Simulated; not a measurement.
## ZnInGaO4, carrier doping

Consider ZnInGaO$_{4}$ (space group R3m, No. 160), an ordered model: in the real crystal Ga and Zn share their sites.

```xyz
7
Lattice="1.6780 0.9688 8.7038 -1.6780 0.9688 8.7038 0.0000 -1.9376 8.7038" Properties=species:S:1:pos:R:3 pbc="T T T"
In     0.0000     0.0000    26.0311
Ga     0.0000     0.0000     5.5604
Zn     0.0000     0.0000    20.3982
O      0.0000     0.0000     3.5637
O      0.0000     0.0000    22.9510
O      0.0000     0.0000     7.5401
O      0.0000     0.0000    18.4015
```

Carriers are added at fixed cell with a uniform background, and the atoms are relaxed for each doping; the Fermi–Dirac width is that of 300 K.

Computed with plane-wave PAW DFT at the PBE level (unnamed code 420 eV), scalar-relativistic without spin-orbit coupling and without spin polarisation, so magnetism of the holes was not tried.

Base values:

| Item | Value |
|---|---|
| Gap between the host's bands | 1.11 eV |

The aim is a gap between the host's bands between 0.91 eV and 0.97 eV. Which of these changes reaches it?
A. electrons 1.0×10^22 cm⁻³
B. holes 1.0×10^22 cm⁻³
C. holes 2.0×10^22 cm⁻³
D. electrons 2.0×10^21 cm⁻³
E. holes 2.0×10^21 cm⁻³

A, electrons 1.0×10^22 cm⁻³. It gives 0.95 eV; holes 1.0×10^22 cm⁻³ gives 1.61 eV; holes 2.0×10^22 cm⁻³ gives 1.92 eV; electrons 2.0×10^21 cm⁻³ gives 1.08 eV; holes 2.0×10^21 cm⁻³ gives 1.31 eV. Changes not listed may reach it too

Carriers are added with a uniform compensating background; total energy and stress of such cells depend on the potential's zero and are not compared; many-body gap narrowing is missing at this level. No phonon test of stability was made.
